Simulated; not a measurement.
Start of a relaxation of a free linear chain of W atoms:

```yaml
crystal:
  lattice:
    - [11.00000, 0.00000, 0.00000]
    - [0.00000, 11.00000, 0.00000]
    - [0.00000, 0.00000, 4.50000]
  atoms:
    - { symbol: W, position: [0.50000, 0.50000, 0.00000], spin: 1.5 }
    - { symbol: W, position: [0.50000, 0.50000, 0.48000], spin: 1.5 }
```

Calculation: PBE (plane waves to 420 eV, PAW). Mesh 1×1×68. Collinear spin, started with parallel moments. Isolated but for its images some 11 Å away. A hypothetical model. Values not marked SOC lack spin–orbit coupling. Fermi–Dirac width 0.02 eV. The period and the atoms' places along the axis are free; symmetry keeps the chain straight.

**Question.** What does it relax into, and how much energy is released?

**Answer.** The free energy falls by 0.638 eV a period. The atoms pair into dimers, and the starting moments vanish: the relaxed chain is non-magnetic.

```yaml
crystal:
  lattice:
    - [11.00000, 0.00000, 0.00000]
    - [0.00000, 11.00000, 0.00000]
    - [0.00000, 0.00000, 4.82647]
  atoms:
    - { symbol: W, position: [0.50000, 0.50000, 0.03292] }
    - { symbol: W, position: [0.50000, 0.50000, 0.44708] }
```
